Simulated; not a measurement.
Amorphous Si20O32C6H16

Preparation: random packing, a CHGNet melt and quench, and a DFT relaxation. O atoms were pushed apart under 1.9 Å during the dynamics, to hinder bonds among them. The hot cell started wider than the set density and was brought back towards it in steps. It is the lowest in DFT energy of 2 quenches. It is a model cell: composition and starting density were chosen by hand, and all elements were melted together. No dispersion term was used.

Methods: PBE, scalar-relativistic without spin-orbit coupling; r2SCAN, scalar-relativistic without spin-orbit coupling; HSE06, scalar-relativistic without spin-orbit coupling. Geometry, pressure, stress and energy are those of the PBE run. Its sampling: a 2×2×2 Γ-centred mesh; Fermi-Dirac width 0.02 eV; no spin polarisation. Other functionals are single points at the zone centre (r2SCAN at 500 eV; exact exchange cut at the cell's faces), free to take moments where seeds were set. At PBE the levels at the filled edge of the gap are localised (band-tail or defect states), and the nearest spread-out levels lie 3.9 eV apart at the zone centre.

```yaml
number_of_atoms_in_the_cell: 74
Density (volume relaxed, without dispersion): 1.80 g/cm^3
volume_per_atom: 14.46 Å^3
Pressure on a 2×2×2 Γ-centred mesh: 0.01 GPa
Largest force and stress component on that mesh (the relaxation ran on the zone centre alone): 0.05 eV/Å and 1.6 GPa
Energy relative to alpha cristobalite + CH4 gas + 6H silicon carbide + silicon (lowest mix at this level among the phases computed, not always the ambient ones): 0.450 eV/atom
Level gap on a 2×2×2 Γ-centred mesh (PBE): 0.95 eV
Level gap at the zone centre (PBE): 1.01 eV
Level gap at the zone centre (r2SCAN): 1.29 eV
Level gap at the zone centre (HSE06): 1.96 eV
```

Bonds are counted up to Si-Si 2.60 Å, Si-O 1.98 Å, Si-C 2.19 Å, Si-H 1.76 Å, O-O 1.58 Å, O-C 1.70 Å, O-H 1.16 Å, C-C 1.78 Å, C-H 1.32 Å, H-H 0.90 Å. Two cations that share two anions don't count as bonded, nor two that share one unless they lie closer than Si-Si 2.38 Å, Si-C 2.00 Å, C-C 1.63 Å.

```json
{
 "Mean coordination of Si": "3.80 (1 with 2, 2 with 3, 17 with 4)",
 "Mean coordination of O": "2.00 (1 with 1, 30 with 2, 1 with 3)",
 "Mean coordination of C": "3.83 (1 with 3, 5 with 4)",
 "Mean coordination of H": "1.06 (15 with 1, 1 with 2)",
 "Mean Si-O bond": "1.657 Å (spread 0.057 Å, 57 counted)",
 "Mean Si-C bond": "1.883 Å (spread 0.079 Å, 9 counted)"
}
```

Its density started from a set value of 1.80 g/cm³. The quench (nominally 340 K/ps over its main leg) was far faster than any real one, so the model tends to hold more defects than a real film. Values belong to this one cell and scatter from quench to quench. The volume was free in the relaxation, at fixed shape. Stress components on the final sampling reach 1.6 GPa.
